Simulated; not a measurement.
A geometry from early in the relaxation of one H on a slab of composition TiO2 (36 atoms a cell, 9.1 Å from the lowest to the highest atom), built from the crystal TiO2 of space group 136, at the in-plane lattice given, started with H 1.0 Å from O.

```xyz
37
Lattice="5.9184 0.0000 0.0000 0.0000 6.5052 0.0000 0.0000 0.0000 27.5000" Properties=species:S:1:pos:R:3 pbc="T T T"
Ti     0.0000     0.0000     9.2729
Ti     1.4796     3.2526     9.2729
O      1.4796     0.0000     8.0000
O      1.4796     0.0000    10.5459
O      0.0000     4.5255     9.2729
O      0.0000     1.9796     9.2729
Ti     0.0216     3.2637    12.5242
Ti     1.4661    -0.0233    12.4965
O      1.4500     3.2277    11.2367
O      1.4756     3.2612    13.8181
O      0.0272     1.3029    12.5530
O      0.0201     5.2414    12.5221
Ti    -0.0153    -0.0246    15.7486
Ti     1.4504     3.2288    15.7640
O      1.4776     0.0105    14.5263
O      1.5076     0.0300    17.0776
O      0.0186     4.5327    15.7727
O     -0.0170     1.9540    15.7483
Ti     2.9592     0.0000     9.2729
Ti     4.4388     3.2526     9.2729
O      4.4388     0.0000     8.0000
O      4.4388     0.0000    10.5459
O      2.9592     4.5255     9.2729
O      2.9592     1.9796     9.2729
Ti     2.9613     3.2668    12.5493
Ti     4.4680     0.0294    12.5500
O      4.4540     3.2558    11.2432
O      4.4186     3.2250    13.7684
O      2.9321     1.2534    12.5171
O      2.9634     5.2482    12.5505
Ti     2.9888     0.0290    15.8013
Ti     4.4522     3.2537    15.7668
O      4.4171    -0.0283    14.4753
O      4.4126    -0.0179    17.0446
O      2.9654     4.5432    15.8042
O      2.9891     2.0080    15.8000
H      1.5047     6.4406    18.0286
```

Set-up: 37 atoms; mesh 4x3x1; 0.05 eV smearing; dipole correction on; one frame; no symmetry held; spin-polarised (start moments in μB, atoms counted from 1: Ti31 1), no spin-orbit, no U, no dispersion correction.

Task: Which of the free atoms feel forces over three tenths of the largest in PBE, and what are they? Held atoms (counted from 1): 1, 2, 3, 4, 5, 6, 19, 20, 21, 22, 23, 24.

Result: 

```
atom  Fx (eV/Å)     Fy     Fz
----  ---------  -----  -----
Ti14       0.91   0.28  -2.79
Ti32      -0.78   0.32  -2.80
Ti31       2.00  -0.47   0.23
Ti26      -0.77   0.21  -1.83
Ti13      -1.68   0.13   0.19
O28        0.18   0.18   1.62
O18        0.16   1.00   1.16
O35       -0.19  -1.17   0.96
O17        0.00  -0.93   1.11
Ti8        0.84   0.30  -0.99
O36       -0.30   0.51   1.00
O34        0.25   0.14  -1.03
O33        0.36   0.14   0.88
O10        0.10   0.00   0.94
```
